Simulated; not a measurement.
## What Al → Sc does to TiAl

The reference is TiAl (space group P4/mmm, No. 123; a = 2.813 Å, c = 4.058 Å).

The change: Sc takes the place of Al on all its sites; the structure is relaxed again.

Method: r2SCAN (plane waves to 500 eV, PAW, no SOC). Γ-centred 15×15×11 mesh, Fermi–Dirac width 0.05 eV, for the changed cell.

Volume per atom: 20.61 Å³ (base 16.06 Å³)
Lattice parameter a: 3.053 Å (base 2.813 Å)
c/a ratio: 1.449 (base 1.443)
Space group: P4/mmm (No. 123) (base P4/mmm (No. 123))
Band gap: zero (base zero)

Final structure:

```xyz
2
Lattice="3.0526 0.0000 0.0000 0.0000 3.0526 0.0000 0.0000 0.0000 4.4247" Properties=species:S:1:pos:R:3 pbc="T T T"
Sc     1.5263     1.5263     2.2123
Ti     0.0000     0.0000     0.0000
```

Cost of the whole job for the changed cell (relaxation, final SCF and bands): roughly 2.6 core-minutes.

No phonon test of stability was made. As relaxed here, ScTi is a hypothetical phase, not in the database extracts checked. All final runs are without spin polarisation. An odd electron count without spin: ScTi and TiAl. ScTi has a high density of states at the Fermi level and may be magnetic at this level.

The program is a code for electronic structure.
